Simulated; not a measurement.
## ZnO: response to strain

The parent structure is ZnO in the wurtzite structure (space group P6_3mc, No. 186; a = 3.280 Å, c = 5.294 Å). Axes: x lies along a and z along c of the hexagonal cell.

Strains are applied to the cell and any free atomic positions relax; under biaxial strain the out-of-plane vector relaxes too; under stress the whole cell relaxes.

Computed with plane-wave PAW DFT at the PBE level (unnamed code 420 eV), scalar-relativistic without spin-orbit coupling, earlier PAW set.

Notes on the quantities. pressure: mean of the normal stresses, compression positive.

```tsv
case	electron mass	band gap	pressure	width of the top valence band	volume per atom
base	0.14 mₑ (at Γ)	0.74 eV	0.1 kbar	1.71 eV	12.33 Å³
biaxial strain +4.48 %, plane normal [001], relaxed out of plane	0.14 mₑ out of plane, 0.13 mₑ in plane (at Γ)	0.74 eV	-54.8 kbar	1.59 eV	12.86 Å³
isotropic strain −2.94 %	0.16 mₑ (at Γ)	0.87 eV	141.1 kbar	1.91 eV	11.27 Å³
uniaxial strain ε_zz = +1.05 %	0.13 mₑ (at Γ)	0.71 eV	-13.2 kbar	1.71 eV	12.46 Å³
uniaxial strain ε_zz = +1.38 %	0.13 mₑ (at Γ)	0.70 eV	-17.2 kbar	1.70 eV	12.50 Å³
uniaxial stress, 3 GPa tension along x	0.14 mₑ along x, 0.13 mₑ along y, 0.14 mₑ along z (at Γ)	0.70 eV	–	–	12.42 Å³
```

Effective masses come from finite differences of ±0.01 Å⁻¹. Beyond what the load breaks, stability against distortions was not tested.
